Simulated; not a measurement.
## ZnSiP2: pressure series

Base system: ZnSiP$_{2}$ in the chalcopyrite structure (space group I-42d, No. 122; a = 5.3775 Å, c = 10.4661 Å).

Cell and atoms are relaxed at each pressure.

Method: r2SCAN (PAW, no spin-orbit coupling).

| pressure (GPa) | band gap (eV) |
|---|---|
| -2 | 1.60 |
| -1 | 1.58 |
| 0 | 1.55 |
| 1.8 | ? |
| 4.2 | 1.46 |
| 9 | 1.36 |
| 18 | 1.19 |

Problem. Fit E_g = E₀ + αP + βP² to the rows shown and predict the withheld row.

Solution. Least squares on the printed values gives E₀ = 1.55 eV, α = -23.0 meV/GPa, β = 0.15 meV/GPa² (largest residual 0.00 eV); this predicts 1.51 eV, and the run gives 1.51 eV, in agreement.

Load acts through the strain it causes; cell and atoms are relaxed under it. Stability against distortions was not tested. No other phases were tried under pressure.
